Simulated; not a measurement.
**zincblende ZnS (F-43m) under biaxial stress in the (001) plane: levels of theory**

ZnS is taken in the cubic space group F-43m (No. 216), the zinc blende structure, Pearson symbol cF8. Lattice parameters: a = b = c = 5.356 Å, α = β = γ = 90.00°. Zn on 4a has 4 S at 2.319 Å (tetrahedral). S on 4d is coordinated by 4 Zn at 2.319 Å (tetrahedral). (Neighbours: up to the widest gap in distance over summed covalent radii, below 1.35, at either atom; cation-cation and far metal-metal contacts left out.)
(The calculation used a cell of 2 atoms; values per cell refer to that cell.)

Geometry: cell and atoms relaxed with PBEsol, then loaded (compression positive). The program gave the bands at 3 levels on these cells. SOC is spin-orbit coupling.

```tsv
Level	gap at -2.00 GPa (eV)	gap unloaded (eV)	gap at 2.00 GPa (eV)
PBEsol+SOC	1.895	2.067	2.077
PBE+SOC	2.033	2.206	2.217
r2SCAN+SOC	2.591	2.770	2.786
```

Problem. Compare the spread of the gaps with that of the shifts.

Solution. Loaded minus unloaded: PBEsol+SOC -0.172 and 0.010 eV; PBE+SOC -0.173 and 0.011 eV; r2SCAN+SOC -0.179 and 0.016 eV. The unloaded gaps spread over 0.703 eV and the shifts over 0.007 eV, so the levels agree better on the shift. Adding the shifts of PBEsol+SOC to the unloaded gap of r2SCAN+SOC gives 2.598 and 2.780 eV, against 2.591 and 2.786 eV computed.

 Gaps are resolved to about 0.01 eV; the mean electron masses of the levels agree within half at each load. Every relaxation keeps the zincblende phase, so a transition, a distortion that breaks the symmetry or fracture can't show.
